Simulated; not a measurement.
Consider MgSe in the rock salt structure (space group Fm-3m, No. 225; a = 5.508 Å). Axes: x, y, z lie along the cube axes.

(Cell as relaxed with PBE.)

Levels (PAW, earlier PAW set): PBE (420 eV, no spin-orbit coupling); r2SCAN (500 eV, no spin-orbit coupling).

Each level relaxes its own structure.

```csv
base,PBE,r2SCAN
volume per atom,20.89 Å³,20.50 Å³
lattice parameter a,5.508 Å,5.473 Å
band gap,1.77 eV,2.48 eV
```

The change: the cell is stretched by 0.85 % along z with no lateral relaxation; the atoms relax in the strained cell.

```tsv
quantity	PBE	r2SCAN
stress (xx, yy, zz, yz, xz, xy; compression positive)	(-0.29, -0.29, -0.93, 0.00, 0.00, 0.00) GPa	(withheld)
smallest direct gap	2.32 eV	(withheld)
energy relative to the base (free energy F)	+0.5 meV/atom	(withheld)
```

Question: Predict the r2SCAN column.

Answer: 
- stress (xx, yy, zz, yz, xz, xy; compression positive), r2SCAN: (-0.31, -0.31, -1.01, 0.00, 0.00, 0.00) GPa
- smallest direct gap, r2SCAN: 3.35 eV
- energy relative to the base (free energy F), r2SCAN: +0.6 meV/atom

PBE's smallest direct gap lies 1.03 eV below r2SCAN's. Neither level is exact; r2SCAN is the comparison here, not a measurement.

Gaps are read on the SCF mesh and a high-symmetry path. Whether these cells are dynamically stable was not tested.
